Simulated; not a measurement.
Consider NbSi₂ (space group P6_422, No. 181; a = 4.768 Å, c = 6.576 Å).

Structures relaxed with DFT with PBEsol, PAW potentials and a 420 eV plane-wave cutoff, scalar-relativistic without spin-orbit coupling.

Base:

Simulated powder pattern, Cu Kα, λ = 1.54184 Å (kinematic, ideal powder, no thermal factors, no anomalous dispersion; the 8 strongest lines at most, above 2 %, up to 2θ = 90°):

| 2θ (°) | I/Imax (%) | hkl |
|---|---|---|
| 25.47 | 67 | (101) |
| 34.88 | 30 | (102) |
| 40.24 | 100 | (111) |
| 41.18 | 35 | (003) |
| 43.86 | 17 | (200) |
| 47.09 | 63 | (112) |
| 69.45 | 19 | (114) |
| 69.82 | 19 | (301) |

After one change:

Simulated powder pattern, Cu Kα, λ = 1.54184 Å (kinematic, ideal powder, no thermal factors, no anomalous dispersion; the 8 strongest lines at most, above 2 %, up to 2θ = 90°):

```csv
2θ (°),I/Imax (%)
33.41,14
35.61,100
36.45,35
41.60,64
60.86,20
61.15,19
65.34,16
81.76,19
```

Task: Which change produced these results?
A. Si → Pb
B. Si → C
C. Si → In

Result: C, Si → In. Its volume per atom is 20.47 Å³ against 14.38 Å³, and its space group is P6_422 (No. 181).

Stability against distortions was not tested. As relaxed here, NbIn2, NbPb2 and NbC2 are hypothetical phases, not in the database extracts checked. The final runs are not spin-polarised. An odd electron count without spin: NbIn2, NbSi2, NbPb2 and NbC2. NbIn2 and NbPb2 have a high density of states at the Fermi level and may be magnetic at this level.
